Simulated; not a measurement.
Converging the k-point mesh: CuF (F-43m, 2 atoms in the cell)

```
CELL_PARAMETERS angstrom
      0.00000     2.41604     2.41604
      2.41604     0.00000     2.41604
      2.41604     2.41604     0.00000
ATOMIC_POSITIONS crystal
  Cu 0.00000 0.00000 0.00000
  F  0.25000 0.25000 0.25000
```

Computed with PBEsol, default PAW files made with PBE (plane waves).

Base settings: basis.ecutwfc = 420 eV; kpoints.mp_grid.grid = 12 12 12; hamiltonian.xc = pbesol; hamiltonian.pseudopotentials = {kind: paw} (the program's default PAW files); scf.occupations.method = gaussian; scf.occupations.width = 0.1 eV.

The second cell is the first with its lattice scaled by 0.98.

Only quantities that move along the ladder and can be compared are tabulated.

The count of work is k-points × plane waves × bands × iterations; it is no time. 

The starting cell comes from a database of computed structures (which also holds hypothetical and non-ambient phases and stackings), without a prior relaxation at this level. Its lattice was rescaled by up to half a per cent. Spin polarisation is off, so a magnetic state, if there is one, cannot be reached. In the base run, with a pressure of about -3 GPa the cell is away from its equilibrium volume at this level. The program's pressure includes its estimate of the finite-basis (Pulay) stress. The run gives no clean gap (levels at the Fermi energy touch, overlap or are partly filled at this smearing), which alone does not show that the compound is a metal.

| kpoints.mp_grid.grid | free energy less the last step's (meV/atom) | energy of the compressed cell less the first (meV/atom) | pressure (GPa) | count of work / last |
|---|---|---|---|---|
| 2 2 2 | -36.58 | -3.58 | -2.99 | 0.0024 |
| 3 3 3 | -3.91 | -4.66 | -2.88 | 0.0028 |
| 4 4 4 | 13.33 | -3.90 | -2.79 | 0.0048 |
| 5 5 5 | 9.81 | -4.06 | -2.84 | 0.0089 |
| 6 6 6 | -1.19 | -5.25 | -3.07 | 0.014 |
| 7 7 7 | -1.76 | -5.52 | -3.07 | 0.014 |
| 8 8 8 | 0.13 | -5.31 | -3.04 | 0.017 |
| 9 9 9 | 0.78 | -5.32 | -3.04 | 0.024 |
| 10 10 10 | 0.18 | -5.23 | -3.04 | 0.033 |
| 11 11 11 | -0.27 | -5.33 | -3.05 | 0.039 |
| 12 12 12 | -0.14 | -5.29 | -3.05 | 0.050 |
| 14 14 14 | 0.08 | -5.28 | -3.04 | 0.072 |
| 15 15 15 | -0.05 | -5.28 | -3.04 | 0.083 |
| 17 17 17 | 0.02 | -5.31 | -3.05 | 0.11 |
| 19 19 19 | 0.01 | -5.31 | -3.04 | 0.15 |
| 21 21 21 | 0.00 | -5.31 | -3.05 | 0.20 |
| 23 23 23 | -0.01 | -5.28 | -3.05 | 0.25 |
| 25 25 25 | -0.01 | -5.28 | -3.05 | 0.32 |
| 28 28 28 | 0.00 | -5.30 | -3.05 | 0.43 |
| 31 31 31 | 0.00 | -5.29 | -3.05 | 0.57 |
| 35 35 35 | 0.00 | -5.29 | -3.05 | 0.79 |
| 38 38 38 | 0.00 | -5.29 | -3.05 | 1.0 |

Coarsest kpoints.mp_grid.grid that holds the free energy within 2 meV/atom of the last step, with all finer ones: 6 6 6, at 0.014 of the last step's count of work; the step before is off by 9.8 meV/atom.

Coarsest kpoints.mp_grid.grid that holds the pressure within 0.1 GPa of the last step, with all finer ones: 6 6 6, at 0.014 of the last step's count of work; the step before is off by 0.20 GPa.

Coarsest kpoints.mp_grid.grid that holds the energy of the compressed cell less the first within 0.2 meV/atom of the last step, with all finer ones: 8 8 8, at 0.017 of the last step's count of work; the step before is off by 0.23 meV/atom.

The energy difference between the two cells stays within 1 meV/atom of the last step's from 6 6 6 on, the total only from 8 8 8 on: much of the error is common to both cells and cancels.

Two neighbours can agree and both be off: 4 4 4 and 5 5 5 differ by 0.16 meV/atom in the energy of the compressed cell less the first, yet lie about 1.2 meV/atom from the last step.

Keys are those of the program.
